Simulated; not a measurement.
Consider AlN in the zinc blende structure (space group F-43m, No. 216).

```xyz
2
Lattice="0.0000 2.1889 2.1889 2.1889 0.0000 2.1889 2.1889 2.1889 0.0000" Properties=species:S:1:pos:R:3 pbc="T T T"
N      3.2833     3.2833     3.2833
Al     0.0000     0.0000     0.0000
```

Cartesian axes are those of the cell as printed.

Computed with DFT with PBEsol, PAW potentials and a 420 eV plane-wave cutoff, without spin-orbit coupling.

Strains are applied to the cell and any free atomic positions relax; under biaxial strain the out-of-plane vector relaxes too.

One change was made to it. Results:

```csv
quantity,base,after
energy relative to the base (free energy F),0 meV/atom,+14 meV/atom
"valley order (the lowest conduction-band minima on the path, energy above the VBM, named in the base's zone)",X along ⟨100⟩ 3.19 eV; Γ 4.06 eV,X along [001] 2.90 eV; X along [100] 2.96 eV; Γ 3.79 eV
```

Question: Which of these changes matches the shifts?
(A) uniaxial strain ε_yy = −1.47 %
(B) isotropic strain −1.26 %
(C) tensor shear ε_xy = −2.45 %
(D) biaxial strain +2.35 %, plane normal [111], relaxed out of plane
(E) strain tensor (xx, yy, zz, yz, xz, xy) = (+1.62, +1.75, −0.43, −0.65, −0.56, −0.38) %

Answer: C, tensor shear ε_xy = −2.45 %. For comparison, the valley order in the other runs: uniaxial strain ε_yy = −1.47 % gives X along [010] 3.12 eV; X along [001] 3.18 eV; Γ 4.15 eV; isotropic strain −1.26 % gives X along ⟨100⟩ 3.21 eV; Γ 4.39 eV; strain tensor (xx, yy, zz, yz, xz, xy) = (+1.62, +1.75, −0.43, −0.65, −0.56, −0.38) % gives X along [001] 3.01 eV; X along [100] 3.10 eV; X along [010] 3.11 eV; Γ 3.70 eV; biaxial strain +2.35 %, plane normal [111], relaxed out of plane gives X along [001] 2.99 eV; Γ 3.54 eV.

The levels and masses belong to the bands next to the band gap. No phonon test of stability was made. This is not the structure that AlN has at room temperature and ambient pressure.
